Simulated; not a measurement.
Cost and result by functional for the adsorption energy of F on the 1x1 (100) surface of monoclinic ZrO2 (cut with top plane 2 O), one in a 1x1 cell, started at the site 'bridge O-O (span 5.2 Å)', in the program (plane waves, PAW). Single points on the PBE structure, on one kind of machine; costs are rough ratios of the slab run's core time (references not counted) to the cheapest single point. r2SCAN's cost holds its higher cutoff (500 against 420 eV). Differences are taken against r2SCAN for comparison alone: no measured value is at hand, so the table doesn't rank accuracy. The points keep PBE's geometry, so the relaxation of a polaron and the settling of charge on one site are left out.

Host crystal: monoclinic ZrO2, with a band gap (PBE, scalar-relativistic without spin-orbit coupling).

Model: 25-atom slab, 9.4 Å thick at the start under the adsorbate (thin: gaps and levels are the slab's own), 4x4x1 mesh, Fermi-Dirac 0.01 eV, dipole correction, 12 atoms held, the rest relaxed; no symmetry held; spin-polarised, ending with about 1.0 μB a cell, a value that depends on the mesh; orders that need a larger cell were not tried, no spin-orbit, no U, no dispersion correction. The slab shows no gap over 0.04 eV on its mesh. At the end it is bonded to Zr. In PBE it is, or lies within 0.03 eV of, the lowest of the starts that converged. These notes are the PBE run's. r2SCAN: The program's check for a lower electronic state was not made. Adsorption energies are against ½ F2(g). A negative adsorption energy means that the adsorbate is more stable on the surface than in its reference.

```json
[
 {"functional": "RPBE", "relative cost": "1", "adsorption energy (eV)": "-1.55", "less r2SCAN (eV)": "0.22"},
 {"functional": "r2SCAN", "relative cost": "2", "adsorption energy (eV)": "-1.76", "less r2SCAN (eV)": "0.00"},
 {"functional": "PBE (the relaxed run's value)", "relative cost": "–", "adsorption energy (eV)": "-1.62", "less r2SCAN (eV)": "0.15"}
]
```

The values span 0.22 eV, while the single points' costs differ by a factor of roughly 2. Differences are of unrounded values.

The program is a quantum-chemistry and plane-wave code.
